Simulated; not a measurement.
Cell and atoms of amorphous Ga24O36:

```xyz
60
Lattice="9.0930 0.0000 0.0000 0.0000 9.0930 0.0000 0.0000 0.0000 9.0930" Properties=species:S:1:pos:R:3 pbc="T T T"
Ga     8.2471     5.1385     5.4560
Ga     5.1284     6.1278     1.4037
Ga     7.3668     4.3442     2.4207
Ga     0.2211     2.3203     3.5678
Ga     5.1013     2.6047     0.9893
Ga     1.3676     5.1934     1.4595
Ga     7.8015     1.0419     1.4390
Ga     1.9502     2.0480     0.4768
Ga     4.7615     2.6517     6.4296
Ga     3.5241     2.0754     3.8889
Ga     0.0895     7.7448     6.3175
Ga     5.9445     0.7050     8.0709
Ga     3.5274     4.7034     8.4098
Ga     4.0659     0.0080     1.7781
Ga     2.1267     6.3872     4.2885
Ga     5.0845     5.2047     4.6362
Ga     6.0800     6.6454     7.4752
Ga     4.4671     8.5130     5.2774
Ga     8.3705     6.8762     0.3602
Ga     1.5350     3.7154     6.3452
Ga     2.6439     7.6416     8.7256
Ga     1.8499     0.7835     6.4319
Ga     8.8119     8.2605     3.4630
Ga     8.2233     1.9198     6.9965
O      8.1075     6.9005     7.5536
O      5.5579     8.3398     6.8254
O      3.3863     4.0091     6.6942
O      8.3417     8.2523     1.6445
O      1.2351     6.6578     0.2903
O      6.8132     2.7665     1.6734
O      7.7800     1.0043     8.5862
O      0.0023     0.5521     5.9866
O      8.3154     3.9118     3.9476
O      1.4874     8.0939     4.0135
O      6.3176     5.3210     6.0748
O      2.0732     3.9737     0.2294
O      1.8743     8.0855     6.9828
O      1.7527     2.4350     4.6755
O      8.0844     0.9173     3.4527
O      6.4217     1.8039     6.4452
O      3.9605     6.7109     4.8486
O      4.6508     2.1573     8.2950
O      5.6885     0.5323     0.9407
O      3.6317     1.0664     5.8891
O      3.9898     6.4557     8.0391
O      4.3882     0.3300     3.6291
O      4.8135     4.4449     0.6365
O      8.1776     7.0439     4.8166
O      6.4312     6.6993     0.2251
O      2.7174     0.2766     0.4031
O      8.5728     5.2599     1.3979
O      4.7456     3.3449     4.5822
O      0.4999     2.0749     1.6888
O      3.7453     7.2806     1.5889
O      8.7408     3.6729     6.6372
O      3.5189     2.1333     1.9849
O      2.2516     5.0771     3.0248
O      1.4514     2.1175     7.6522
O      1.1224     5.4963     5.6804
O      5.9805     5.5007     2.9901
```

All values below come from PBE, scalar-relativistic without spin-orbit coupling (plane waves to 420 eV, PAW).

Preparation: random packing, a CHGNet melt and quench, and a DFT relaxation. O atoms were pushed apart under 1.9 Å during the dynamics, to hinder bonds among them. It is the lowest in DFT energy of 2 quenches. It is a model cell: composition and starting density were chosen by hand, and all elements were melted together. No dispersion term was used. Its density started from a set value of 5.04 and ended at 4.97 g/cm³. The quench (nominally 88 K/ps over its main leg) was far faster than any real one, so the model tends to hold more defects than a real film. A cell of this size samples the disorder only roughly. The volume was free in the relaxation, at fixed shape. Stress components on the final sampling reach 0.9 GPa.

Neighbours within Ga-Ga 2.68 Å, Ga-O 2.50 Å, O-O 1.58 Å count as bonded. Two cations that share two anions don't count as bonded, nor two that share one unless they lie closer than Ga-Ga 2.61 Å.

Problem. Give the coordination numbers, mean bond lengths and angles.

Solution. 
```
Item                                                              Result
---------------------------------  -------------------------------------
Mean coordination of Ga by anions  4.62 (10 with 4, 13 with 5, 1 with 6)
Mean coordination of O              3.08 (2 with 2, 29 with 3, 5 with 4)
Mean Ga-O bond                     1.945 Å (spread 0.111 Å, 111 counted)
Bond angle at Ga                               mean 107.1°, spread 23.6°
Bond angle at O                                mean 113.7°, spread 16.2°
```

Problem. List the pairs of like atoms that count as bonded by the rules above.

Solution. There are none by these rules.
